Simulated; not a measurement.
A periodic model of amorphous In₉Ga₉Zn₉O₃₅F₂:

```xyz
64
Lattice="9.9965 0.1817 0.0868 0.1817 9.4979 -0.0096 0.0868 -0.0096 8.8886" Properties=species:S:1:pos:R:3 pbc="T T T"
In     1.8862     5.4182     1.7890
In     9.0201     7.4562     0.0717
In     9.9951     6.4326     5.2348
In     8.2319     1.0783     2.2608
In     4.8665     1.1938     5.7284
In     3.5850     4.1655     4.7366
In     4.9758     7.3646     7.5039
In     2.4655     2.7584     8.4809
In     4.8689     2.8071     2.1068
Ga     1.9198     5.8436     7.3487
Ga     7.4014     7.4937     3.1951
Ga     5.5975     8.7428     1.2591
Ga     6.7130     5.5174     0.6574
Ga     4.3121     7.6461     4.1809
Ga     8.4948     4.7372     3.2115
Ga     9.8574     1.2093     7.7487
Ga     1.6218     2.0620     2.5433
Ga     9.2617     3.5676     0.5667
Zn     6.7612     5.7043     5.6299
Zn     7.4401     2.5923     5.0592
Zn     0.6773     8.3112     2.7701
Zn     5.4508     3.6915     7.6121
Zn     0.8797     3.1261     5.6987
Zn     2.3875     8.5057     8.8976
Zn     6.9447     0.8438     8.0964
Zn     2.0585     8.8857     5.9090
Zn     8.6456     9.1507     5.5029
O     10.0884     5.7300     3.2546
O      1.0558     7.3137     0.9976
O      1.6416     0.4630     7.7001
O      6.7599     7.4406     0.3717
O      0.9657     3.4382     1.3592
O      4.0965     8.0708     0.5134
O      6.5299     2.2755     6.7712
O      8.5592     5.2766     0.3591
O     10.1424     6.5784     7.3151
O      7.5184     0.8299     4.2594
O      3.7876     2.8877     6.7578
O      6.1647     0.9395     1.2095
O      8.8484     9.1851     7.5324
O      8.5819     1.8394     0.1565
O      5.7545     3.9249     0.6298
O      2.7411     4.9216     8.6853
O      3.7039     9.2487     4.8993
O      0.5494     8.2849     4.7817
O      0.4358     0.6910     2.2751
O      1.7869     4.9805     5.6597
O      5.6913     8.2528     3.0811
O      4.8143     6.1456     5.1518
O      8.3450     3.1911     2.3103
O      8.1817     4.4109     5.0559
O      3.1403     1.7915     1.3529
O      7.0202     5.7527     2.6347
O      7.9279     7.2538     4.9834
O      5.2158     2.7358     4.2039
O      8.6514     8.3904     2.1396
O      6.1122     5.5709     7.4981
O      2.8712     7.4215     7.0795
O      3.5478     4.5220     2.6810
O      2.0165     2.5651     4.2674
O      5.7977     9.2075     7.0215
O      0.5061     2.9668     7.6241
F      2.7531     7.1958     3.2161
F      9.5786     1.6473     5.8402
```

Method: PBE, scalar-relativistic without spin-orbit coupling (plane waves to 420 eV, PAW).

The cell was made by melting and quenching with the CHGNet potential and then relaxed with DFT. O and F atoms were pushed apart under 1.9 Å during the dynamics, to hinder bonds among them. The hot cell started wider than the set density and was brought back towards it in steps. It is the lowest in DFT energy of 2 quenches. It is a model cell: composition and starting density were chosen by hand, and all elements were melted together. No dispersion term was used. Its density started from a set value of 5.84 and ended at 5.60 g/cm³. Cooling (nominally 210 K/ps over its main leg) ran many orders faster than in experiment, which tends to leave more defects and strain. Values belong to this one cell and scatter from quench to quench. Volume and shape were free in the relaxation.

Neighbours within In-In 3.12 Å, In-Ga 2.90 Å, In-Zn 2.90 Å, In-O 2.84 Å, In-F 2.39 Å, Ga-Ga 2.68 Å, Ga-Zn 2.68 Å, Ga-O 2.32 Å, Ga-F 2.15 Å, Zn-Zn 2.68 Å, Zn-O 2.54 Å, Zn-F 2.15 Å, O-O 1.58 Å, O-F 1.48 Å, F-F 1.37 Å count as bonded. Two cations that share two anions don't count as bonded, nor two that share one unless they lie closer than In-In 3.04 Å, In-Ga 2.82 Å, In-Zn 2.82 Å, Ga-Ga 2.61 Å, Ga-Zn 2.61 Å, Zn-Zn 2.61 Å.

**Question.** Give the coordination numbers, mean bond lengths and angles.

**Answer.** 
```yaml
Mean coordination of In by anions: 5.67 (3 with 5, 6 with 6)
Mean coordination of Ga by anions: 4.33 (6 with 4, 3 with 5)
Mean coordination of Zn by anions: 4.11 (8 with 4, 1 with 5)
Mean coordination of O: 3.54 (16 with 3, 19 with 4)
Mean coordination of F: 1.50 (1 with 1, 1 with 2; hinges on the tight F cutoffs, as both F have Zn and one has In a little beyond them)
Mean In-O bond: 2.237 Å (spread 0.143 Å, 51 counted)
Mean Ga-O bond: 1.903 Å (spread 0.079 Å, 37 counted)
Mean Zn-O bond: 2.035 Å (spread 0.094 Å, 36 counted)
Mean Ga-F bond: 1.933 Å (spread 0.045 Å, 2 counted)
Bond angle at In: mean 104.3°, spread 28.6°
Bond angle at Ga: mean 107.7°, spread 18.4°
Bond angle at Zn: mean 108.0°, spread 21.4°
Bond angle at O: mean 110.9°, spread 15.7°
```

**Question.** List the pairs of like atoms that count as bonded by the rules above.

**Answer.** There are none by these rules.

**Question.** What Bader charges do the atoms carry, from a run on the zone centre alone?

**Answer.** Means (range): In +1.84 e (+1.81 to +1.89), Ga +1.84 e (+1.81 to +1.87), Zn +1.26 e (+1.22 to +1.28), O -1.23 e (-1.27 to -1.19), F -0.77 e (-0.78 to -0.77).
```csv
atom,charge (e)
In1,+1.89
In2,+1.88
In3,+1.82
In4,+1.88
In5,+1.83
In6,+1.83
In7,+1.81
In8,+1.81
In9,+1.83
Ga10,+1.81
Ga11,+1.82
Ga12,+1.82
Ga13,+1.87
Ga14,+1.87
Ga15,+1.81
Ga16,+1.85
Ga17,+1.83
Ga18,+1.87
Zn19,+1.24
Zn20,+1.25
Zn21,+1.28
Zn22,+1.22
Zn23,+1.27
Zn24,+1.25
Zn25,+1.26
Zn26,+1.26
Zn27,+1.27
O28,-1.22
O29,-1.20
O30,-1.23
O31,-1.25
O32,-1.26
O33,-1.22
O34,-1.21
O35,-1.26
O36,-1.21
O37,-1.20
O38,-1.21
O39,-1.22
O40,-1.22
O41,-1.23
O42,-1.21
O43,-1.22
O44,-1.21
O45,-1.20
O46,-1.25
O47,-1.23
O48,-1.26
O49,-1.22
O50,-1.27
O51,-1.23
O52,-1.20
O53,-1.25
O54,-1.24
O55,-1.19
O56,-1.23
O57,-1.20
O58,-1.24
O59,-1.20
O60,-1.23
O61,-1.21
O62,-1.23
F63,-0.77
F64,-0.78
```
